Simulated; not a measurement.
A 95-atom cell of Be on the Ga site + N vacancy in wurtzite GaN, charge 0, off equilibrium (a step of a relaxation). All values below come from PBE, PAW (plane waves to 420 eV). 2×2×2 shifted k-points, no spin polarisation. The relaxation began from host sites, with small random moves.

```
95
Lattice="9.655 0.000 0.000 0.000 11.149 0.000 0.000 0.000 10.486" Properties=species:S:1:pos:R:3 pbc="T T T"
Be     0.038     1.652     5.314
Ga     0.017     3.741     2.626
Ga     1.629     0.954     2.640
Ga     1.576     4.611     5.220
N      0.001     1.844     1.959
N      1.589     0.962     4.590
N      1.608     4.671     1.968
Ga    -0.002     1.860    10.485
Ga     0.014     3.712     7.828
Ga     1.581     0.927     7.873
Ga     1.612     4.645    10.487
N      0.003     1.840     7.170
N      0.003     3.721     9.838
N      1.605     0.926     9.828
N      1.593     4.665     7.199
Ga     0.002     7.443     5.246
Ga    -0.002     9.299     2.618
Ga     1.612     6.511     2.612
Ga     1.597    10.246     5.235
N     -0.003     7.431     1.971
N     -0.004     9.294     4.599
N      1.601     6.499     4.590
N      1.609    10.216     1.974
Ga     0.000     7.430    10.483
Ga    -0.004     9.295     7.858
Ga     1.604     6.500     7.852
Ga     1.603    10.222    10.482
N      0.005     7.439     7.218
N     -0.002     9.296     9.838
N      1.606     6.502     9.834
N      1.610    10.222     7.219
Ga     3.211     1.823     5.218
Ga     3.233     3.713     2.616
Ga     4.832     0.930     2.627
Ga     4.825     4.643     5.243
N      3.208     1.851     1.974
N      3.237     3.707     4.590
N      4.826     0.937     4.596
N      4.828     4.642     1.972
Ga     3.223     1.854    10.480
Ga     3.225     3.706     7.853
Ga     4.832     0.935     7.860
Ga     4.824     4.645    10.481
N      3.217     1.858     7.221
N      3.219     3.722     9.840
N      4.832     0.929     9.831
N      4.832     4.642     7.212
Ga     3.213     7.431     5.243
Ga     3.211     9.292     2.620
Ga     4.827     6.500     2.619
Ga     4.824    10.220     5.238
N      3.223     7.438     1.973
N      3.208     9.294     4.602
N      4.832     6.497     4.592
N      4.827    10.225     1.976
Ga     3.224     7.436    10.483
Ga     3.212     9.294     7.863
Ga     4.832     6.506     7.861
Ga     4.825    10.219    10.483
N      3.215     7.428     7.215
N      3.222     9.291     9.834
N      4.827     6.500     9.840
N      4.831    10.222     7.213
Ga     6.488     1.856     5.219
Ga     6.442     3.706     2.614
Ga     8.053     0.912     2.661
Ga     8.064     4.653     5.205
N      6.440     1.854     1.979
N      6.424     3.704     4.583
N      8.067     0.940     4.608
N      8.030     4.630     2.004
Ga     6.449     1.851    10.482
Ga     6.435     3.709     7.867
Ga     8.062     0.962     7.811
Ga     8.056     4.639    10.478
N      6.446     1.854     7.211
N      6.440     3.716     9.842
N      8.050     0.934     9.825
N      8.081     4.653     7.205
Ga     6.430     7.436     5.241
Ga     6.437     9.300     2.621
Ga     8.048     6.518     2.617
Ga     8.055    10.253     5.242
N      6.434     7.431     1.970
N      6.447     9.291     4.599
N      8.054     6.504     4.595
N      8.050    10.229     1.975
Ga     6.441     7.435    10.480
Ga     6.439     9.300     7.857
Ga     8.054     6.499     7.858
Ga     8.045    10.227    10.486
N      6.438     7.432     7.213
N      6.440     9.291     9.842
N      8.044     6.499     9.840
N      8.044    10.223     7.211
```

### Question
Which atoms (counted from 1) feel the largest forces, and how much energy is released by the end of this relaxation?

### Answer

| atom | Fx | Fy | Fz | size (eV/Å) |
|---|---|---|---|---|
| N70 | 1.49 | 0.68 | 0.42 | 1.69 |
| N6 | -1.29 | 0.43 | 0.67 | 1.51 |
| N12 | 0.21 | 0.39 | -1.44 | 1.50 |
| Be1 | -0.10 | -1.24 | 0.44 | 1.32 |
| N5 | 0.04 | 0.52 | 0.59 | 0.79 |
| Ga3 | -0.54 | -0.39 | -0.04 | 0.67 |
Relaxation lowers the energy by 0.64 eV.
